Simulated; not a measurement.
We consider L1₀ (CuAu-type) FePd, described by revPBE (plane waves, PAW).

Run with plane-wave cutoff 520 eV, 20×20×16 k mesh (along the axes of the cell as run), Fermi–Dirac smearing 0.05 eV, spin-polarised with parallel moments, scalar-relativistic PAW data made under PBE.

Computed at the level's own relaxed cell.

Q: Predict the lattice constant a (two-atom tetragonal cell), volume per atom and pressure derivative B′ of the bulk modulus.

A: 
- lattice constant a (two-atom tetragonal cell) = 2.732 Å
- volume per atom = 14.17 Å³/atom
- pressure derivative B′ of the bulk modulus = 4.9

The run finds no gap.

Note: the bulk modulus comes from volumes at which shape and atoms were relaxed.

The computed numbers hold no vibrational or temperature effects.

It cost very roughly 30 core-minutes of CPU time.

The program is a first-principles code.
